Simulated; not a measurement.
Unnamed-code run on the (100) slab of AlNi3 (cut from a parent of space group no. 221; 12 atoms in the cell): self-consistent single point

Method of the run: PBE, PAW files (plane waves; the unnamed code).

Input as run:

Unnamed-code input:
```yaml
crystal:
  lattice:
    - [3.558280, 0.000000, 0.000000]
    - [0.000000, 3.558280, 0.000000]
    - [0.000000, 0.000000, 18.807700]
  atoms:
    - { symbol: Al, position: [0.000000, 0.000000, 0.359512] }
    - { symbol: Al, position: [0.000000, 0.000000, 0.546829] }
    - { symbol: Al, position: [0.000000, 0.000000, 0.734151] }
    - { symbol: Ni, position: [0.500000, 0.500000, 0.359512], spin: 2.0 }
    - { symbol: Ni, position: [0.000000, 0.500000, 0.265849], spin: 2.0 }
    - { symbol: Ni, position: [0.500000, 0.000000, 0.265849], spin: 2.0 }
    - { symbol: Ni, position: [0.500000, 0.500000, 0.546829], spin: 2.0 }
    - { symbol: Ni, position: [0.000000, 0.500000, 0.453171], spin: 2.0 }
    - { symbol: Ni, position: [0.500000, 0.000000, 0.453171], spin: 2.0 }
    - { symbol: Ni, position: [0.500000, 0.500000, 0.734151], spin: 2.0 }
    - { symbol: Ni, position: [0.000000, 0.500000, 0.640488], spin: 2.0 }
    - { symbol: Ni, position: [0.500000, 0.000000, 0.640488], spin: 2.0 }
kpoints:
  mp_grid: { grid: [6, 6, 1] }
hamiltonian:
  xc: pbe
  pseudopotentials: { paw: { folder: ./paw }, kind: paw }
magnetization:
  spin_polarized: true
scf:
  occupations: { method: cold, width: 0.01 Ry }
output:
  forces: true
  eigenvalues: true
  stress: true
```

Log, with long lists cut:

```
WARN basis.ecutwfc = 420 eV, the default
WARN dft: RAYON_NUM_THREADS=1 ignored (pool sized by the plan → 1); use --threads N
Pseudopotentials: kind: paw
Pseudopotential: Al, paw, valence charge 3
Pseudopotential: Ni, paw, valence charge 18
Crystal: 12 atoms, lattice volume = 238.131 Å³
Basis set: ecut = 420 eV, 4651 PW (Γ), exchange–correlation on 48×48×256 points (8 copies of the dense FFT grid, shifted against one another)
Bands: 114, of which v1, the nominal top of the filled ones, is band 86 counted from 1 (85 counted from 0)
Symmetry: 8 space group operations
Space group: P4mm (ITA 99), of the structure as read, at distance tolerance 6.2e-5 Å
Magnetic group: BNS 99.163 (UNI 823), of the structure as read, at distance tolerance 6.2e-5 Å
k-points: 10 of 36
Initial density: superposition of atomic densities (neutral atoms: chi_scale 0, normalization atom)
Starting moments: Σ|m| = 18 μB on 9 of 12 sites
Initial wavefunctions: pseudopotential atomic-orbital guess
Eigensolver: davidson
Functional: x = pbe(κ = 0.804, μ = 0.2195149727645171), c = pbe(β = 0.06672455060314922)
SCF iter   1: F=—  HF=-54166.821140 eV  |F-HF|=—  |Δ(HF+E_count)|=         —  Δρ=1.52e-1 (↑1.52e-1 ↓1.23e-1)  dr2=2.12e1  dr2_m=4.05e1  M=3.868 μB ∫|m|=4.929 μB  β_m=0.30  ethr=3.10e-3  ⟨swp⟩=10.2  Hψ=11899  notcnv=0  defer=27
Mixer restart at iter 1: flushing history
all-band conjugate gradients solve this SCF's bands
preconditioner: auto → LDOS
spin=Collinear: LDOS preconditioning applied to the charge; magnetization (m = ρ↑ − ρ↓) channel mixes plain (no charge-response kernel on spin).
SCF iter   2: F=—  HF=-54166.099480 eV  |F-HF|=—  |Δ(HF+E_count)|=   7.22e-1  Δρ=1.05e-1 (↑9.70e-2 ↓1.05e-1)  dr2=3.15e0  dr2_m=2.21e1  M=3.421 μB ∫|m|=4.426 μB  β_m=0.63  ethr=3.10e-3  ⟨swp⟩=2.2  Hψ=3490  notcnv=0  defer=332
   [... lines left out ...]
SCF iter  42: F=—  HF=-54171.780335 eV  |F-HF|=—  |Δ(HF+E_count)|=   4.75e-8  S|Δr|=    0.00e0  Δρ=4.74e-6 (↑3.43e-6 ↓4.74e-6)  dr2=9.87e-8  dr2_m=1.68e-8  M=2.204 μB ∫|m|=2.765 μB  β_m=0.48  ethr=5.85e-11  ⟨swp⟩=12.4  Hψ=14506  notcnv=0
iter 43 met the thresholds in force, and the SCF goes on: an eigenvalue changes by 1.04 meV, over its tolerance of 0.50 meV (output.eigenvalues, Limitations)
SCF iter  43: F=-54171.780336 eV  HF=-54171.780336 eV  |F-HF|=3.18e-8  |Δ(HF+E_count)|=   5.27e-8  S|Δr|=    0.00e0  Δρ=1.84e-6 (↑6.80e-7 ↓1.84e-6)  dr2=3.75e-9  dr2_m=3.05e-9  M=2.204 μB ∫|m|=2.765 μB  β_m=0.70  ethr=5.77e-11  ⟨swp⟩=7.5  Hψ=8195  notcnv=0
SCF iter  44: F=-54171.780336 eV  HF=-54171.780336 eV  |F-HF|=2.36e-9  |Δ(HF+E_count)|=   4.41e-8  S|Δr|=    0.00e0  Δρ=9.02e-7 (↑5.47e-7 ↓9.02e-7)  dr2=2.52e-9  dr2_m=6.26e-10  M=2.204 μB ∫|m|=2.765 μB  ethr=2.19e-12  ⟨swp⟩=4.8  Hψ=8109  notcnv=0
SCF 1 converged in 44 iterations: F = -54171.780336 eV  dr2 = 2.52e-9
Stability not checked (fill_not_monotonic)
SCF converged after 44 iterations
an eigenvalue changed by more than its tolerance at an iteration that met the thresholds in force, so the SCF went on 1 time …
Magnetization: 2.2045 μB (86.6022 up, 84.3978 down)
Absolute magnetization: 2.7655 μB (∫|ρ↑−ρ↓|, with the PAW one-centre terms)
Spin contamination: 0.0484 ħ² per cell (⟨S²⟩ above its minimum at these occupations)
Per-site moments (μB) at R_I (Å): [(-0.021242242042566493, 1.0327551814564666), (-0.017570246384316195, 1.0327497229950293), (-0.0081874133367071, 1.0327770155965152), (0.3740569074346602, 1.0327551814564666), (0.4292598628016336, [...]
Free energy (F): -54171.780336 eV
Harris-Foulkes:  -54171.780336 eV  (|F-HF|=2.36e-9)
Internal energy: -54171.805122 eV  (E = F + TS)
E sigma→0 (E₀):  -54171.788598 eV
Entropy (-TS):   0.024786 eV (2.066 meV/atom)
Fermi energy:    6.999030 eV
--- Per-component energies (eV) ---
  E_band       = -4292.969456
  E_kinetic    = 3138.767024
  E_local      = -159324.181333  (includes V_loc(G=0)·N_el)
  E_nonlocal   = -1025.162525
  E_hartree    = 79870.134990
  E_xc         = -1129.476409
  E_vxc        = -1398.639853  (∫ρ·V_xc dr)
  E_paw        = -16330.772486  (= ΣΔE_a)
  E_vpaw       = -5424.038648  (= ΣTr[D̂ρ^β])
  E_aug_tail   = 0.007533  (compensation charges beyond the density's cutoff)
  E_ewald      = 40628.878084
  E_smearing   = 0.024786  (= −TS)
  E_closure    = -0.000000  (closes the sum)
  Σ components = -54171.780336   (vs F -54171.780336, Δ=0.00e0)
--- Forces (eV/Å), atoms counted from 1 ---
  atom   1  Al    -0.00000000     0.00000000    -0.28754869
  atom   2  Al     0.00000000     0.00000000     0.13849749
  atom   3  Al    -0.00000000     0.00000000    -0.03608986
  atom   4  Ni     0.00000000     0.00000000    -0.46618162
   [... lines left out ...]
  max |Σ_I F_I| component: 2.68e-5 eV/Å
--- Stress (GPa, compression-positive) ---
       -1.560539       0.000000       0.000000
        0.000000      -1.560539       0.000000
        0.000000       0.000000       0.274375
  P = ⅓ Tr σ = -0.9489 GPa (-9.489 kbar)
  The stress holds the Pulay correction. Without it, at fixed plane waves, as pw.x and ABINIT print it: P = -0.9942 GPa
--- Band table (eV; the first three rows and the last of 20) ---
  k-point 0 ↑: bands = ["-96.3138", "-96.2388", "-96.2190", "-96.1655", "-96.0114", "-95.9918", "-95.8793", "-95.8597", "-95.5664", "-56.7821", "-56.7020", "-56.7020", "-56.6612", "-56.6612", "-56.6448", "-56.6182", "-56.5887", "-56.5887", [...]
  k-point 1 ↑: bands = ["-96.3136", "-96.2375", "-96.2204", "-96.1655", "-96.0101", "-95.9931", "-95.8780", "-95.8610", "-95.5664", "-56.7825", "-56.6998", "-56.6991", "-56.6614", "-56.6581", "-56.6423", "-56.6198", "-56.5936", "-56.5934", [...]
  k-point 2 ↑: bands = ["-96.3134", "-96.2339", "-96.2240", "-96.1656", "-96.0065", "-95.9967", "-95.8744", "-95.8646", "-95.5664", "-56.7833", "-56.6979", "-56.6940", "-56.6550", "-56.6476", "-56.6381", "-56.6234", "-56.6077", "-56.6065", [...]
  k-point 9 ↓: bands = ["-95.8397", "-95.8323", "-95.8323", "-95.8319", "-95.8319", "-95.8001", "-95.5210", "-95.3495", "-95.3495", "-56.3394", "-56.3201", "-56.3101", "-56.3101", "-56.2903", "-56.2877", "-56.2877", "-56.2568", "-56.2443", [...]
```

The run converged in 44 iterations.

The starting cell comes from a database of computed structures (which also holds hypothetical and non-ambient phases and stackings), without a prior relaxation at this level. The slab is cut from that crystal, and its faces are unrelaxed. Its lattice was rescaled in the plane by a random factor within 2.5 % of one. The moments shrank to a small part of their start, a low-spin state that need not be the lowest. The two faces of this cut differ, and no dipole correction was used.

These are the values that this program gave, and no reference: magnetic slabs can end in a higher state.

Cost on one core of a shared machine: roughly 2 min.
